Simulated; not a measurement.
Start of a relaxation of polar orthorhombic HfO2 with Sr and one O vacancy, 48 sites, prepared with a machine-learned potential:

```yaml
crystal:
  lattice:
    - [10.58774, 0.00000, 0.00000]
    - [0.00000, 10.13816, 0.00000]
    - [0.00000, 0.00000, 5.10122]
  atoms:
    - { symbol: Sr, position: [0.24938, 0.37195, 0.27648] }
    - { symbol: Hf, position: [0.26840, 0.86206, 0.25905] }
    - { symbol: Hf, position: [0.76582, 0.36580, 0.26636] }
    - { symbol: Hf, position: [0.76239, 0.86339, 0.26136] }
    - { symbol: Hf, position: [0.48129, 0.36650, 0.78214] }
    - { symbol: Hf, position: [0.48430, 0.86092, 0.76725] }
    - { symbol: Hf, position: [0.97634, 0.38262, 0.77739] }
    - { symbol: Hf, position: [0.98542, 0.87396, 0.74098] }
    - { symbol: Hf, position: [0.25185, 0.11811, 0.79210] }
    - { symbol: Hf, position: [0.23350, 0.63480, 0.75358] }
    - { symbol: Hf, position: [0.72644, 0.12633, 0.77754] }
    - { symbol: Hf, position: [0.73143, 0.63207, 0.76948] }
    - { symbol: Hf, position: [0.00974, 0.12506, 0.23151] }
    - { symbol: Hf, position: [0.01460, 0.64284, 0.24419] }
    - { symbol: Hf, position: [0.51327, 0.13432, 0.27159] }
    - { symbol: Hf, position: [0.51897, 0.62736, 0.27116] }
    - { symbol: O, position: [0.44543, 0.46676, 0.12643] }
    - { symbol: O, position: [0.42954, 0.96444, 0.11786] }
    - { symbol: O, position: [0.92401, 0.47390, 0.11327] }
    - { symbol: O, position: [0.92294, 0.97212, 0.08489] }
    - { symbol: O, position: [0.32291, 0.46826, 0.67507] }
    - { symbol: O, position: [0.31647, 0.95355, 0.62685] }
    - { symbol: O, position: [0.81491, 0.46984, 0.61820] }
    - { symbol: O, position: [0.82443, 0.98171, 0.58413] }
    - { symbol: O, position: [0.07426, 0.04404, 0.59805] }
    - { symbol: O, position: [0.07444, 0.51867, 0.56926] }
    - { symbol: O, position: [0.56660, 0.02554, 0.62065] }
    - { symbol: O, position: [0.57083, 0.53027, 0.62138] }
    - { symbol: O, position: [0.18487, 0.03402, 0.13057] }
    - { symbol: O, position: [0.15844, 0.55032, 0.06746] }
    - { symbol: O, position: [0.67606, 0.02740, 0.11457] }
    - { symbol: O, position: [0.68782, 0.53518, 0.12320] }
    - { symbol: O, position: [0.13147, 0.76706, 0.49926] }
    - { symbol: O, position: [0.64343, 0.26070, 0.51938] }
    - { symbol: O, position: [0.63748, 0.76833, 0.51894] }
    - { symbol: O, position: [0.10604, 0.25289, 0.95728] }
    - { symbol: O, position: [0.11216, 0.78849, 0.00096] }
    - { symbol: O, position: [0.61712, 0.26701, 0.02505] }
    - { symbol: O, position: [0.61361, 0.76501, 0.01787] }
    - { symbol: O, position: [0.37727, 0.21738, 0.01967] }
    - { symbol: O, position: [0.36211, 0.72977, 0.00748] }
    - { symbol: O, position: [0.85873, 0.23317, 0.99904] }
    - { symbol: O, position: [0.86478, 0.73736, 0.00311] }
    - { symbol: O, position: [0.38401, 0.21993, 0.53649] }
    - { symbol: O, position: [0.38695, 0.72963, 0.50497] }
    - { symbol: O, position: [0.91746, 0.25248, 0.48342] }
    - { symbol: O, position: [0.88487, 0.73804, 0.50792] }
```

Calculation: PBE (plane waves to 420 eV, PAW). No spin–orbit coupling. Its k-point mesh 2×2×4, Fermi–Dirac width 0.01 eV.

Held fixed: nothing of the cell; free forces relaxed under 0.03 eV/Å.

Task: What does it relax into, and how much energy is released?

Result: The energy falls by 1.315 eV. The cell shears, and the crystal leaves the polar orthorhombic phase for a distorted form of the monoclinic one, so the energy released includes this change of phase. With the dopant and the vacancy, the end has space group P1.

```yaml
crystal:
  lattice:
    - [10.71825, -0.00162, -0.81192]
    - [-0.00155, 10.46263, -0.00730]
    - [-0.39118, -0.00367, 5.18399]
  atoms:
    - { symbol: Sr, position: [0.26606, 0.36384, 0.27030] }
    - { symbol: Hf, position: [0.27317, 0.85058, 0.28198] }
    - { symbol: Hf, position: [0.77097, 0.35436, 0.26174] }
    - { symbol: Hf, position: [0.77016, 0.85064, 0.26325] }
    - { symbol: Hf, position: [0.47889, 0.39335, 0.82461] }
    - { symbol: Hf, position: [0.48127, 0.89480, 0.82516] }
    - { symbol: Hf, position: [0.98036, 0.39808, 0.80742] }
    - { symbol: Hf, position: [0.98113, 0.89573, 0.79794] }
    - { symbol: Hf, position: [0.23736, 0.09359, 0.86973] }
    - { symbol: Hf, position: [0.23049, 0.60635, 0.81973] }
    - { symbol: Hf, position: [0.72656, 0.10229, 0.81034] }
    - { symbol: Hf, position: [0.72902, 0.60056, 0.81727] }
    - { symbol: Hf, position: [0.00412, 0.13701, 0.24567] }
    - { symbol: Hf, position: [0.01930, 0.64441, 0.25348] }
    - { symbol: Hf, position: [0.52379, 0.14712, 0.27336] }
    - { symbol: Hf, position: [0.52286, 0.64573, 0.27396] }
    - { symbol: O, position: [0.39709, 0.51681, 0.09974] }
    - { symbol: O, position: [0.38792, 0.99748, 0.11327] }
    - { symbol: O, position: [0.88316, 0.50200, 0.08625] }
    - { symbol: O, position: [0.88397, 0.00004, 0.07681] }
    - { symbol: O, position: [0.29666, 0.44945, 0.67533] }
    - { symbol: O, position: [0.30469, 0.97066, 0.61781] }
    - { symbol: O, position: [0.80294, 0.45738, 0.60847] }
    - { symbol: O, position: [0.80678, 0.96468, 0.59734] }
    - { symbol: O, position: [0.06507, 0.04683, 0.60969] }
    - { symbol: O, position: [0.04769, 0.53760, 0.58685] }
    - { symbol: O, position: [0.55608, 0.03123, 0.60820] }
    - { symbol: O, position: [0.55211, 0.53622, 0.61333] }
    - { symbol: O, position: [0.13990, 0.99797, 0.12014] }
    - { symbol: O, position: [0.12019, 0.51059, 0.05744] }
    - { symbol: O, position: [0.63757, 0.99229, 0.09034] }
    - { symbol: O, position: [0.64029, 0.49429, 0.09660] }
    - { symbol: O, position: [0.20130, 0.70629, 0.47056] }
    - { symbol: O, position: [0.70724, 0.20830, 0.47391] }
    - { symbol: O, position: [0.70466, 0.71080, 0.47918] }
    - { symbol: O, position: [0.10505, 0.23841, 0.00174] }
    - { symbol: O, position: [0.11325, 0.76280, 0.99121] }
    - { symbol: O, position: [0.61718, 0.25240, 0.00105] }
    - { symbol: O, position: [0.61404, 0.75085, 0.99517] }
    - { symbol: O, position: [0.37208, 0.22989, 0.97592] }
    - { symbol: O, position: [0.36179, 0.75278, 0.99770] }
    - { symbol: O, position: [0.85984, 0.24375, 0.99132] }
    - { symbol: O, position: [0.86318, 0.74613, 0.98582] }
    - { symbol: O, position: [0.46119, 0.27884, 0.49607] }
    - { symbol: O, position: [0.44873, 0.78553, 0.48780] }
    - { symbol: O, position: [0.96422, 0.28716, 0.46900] }
    - { symbol: O, position: [0.95324, 0.79349, 0.46480] }
```
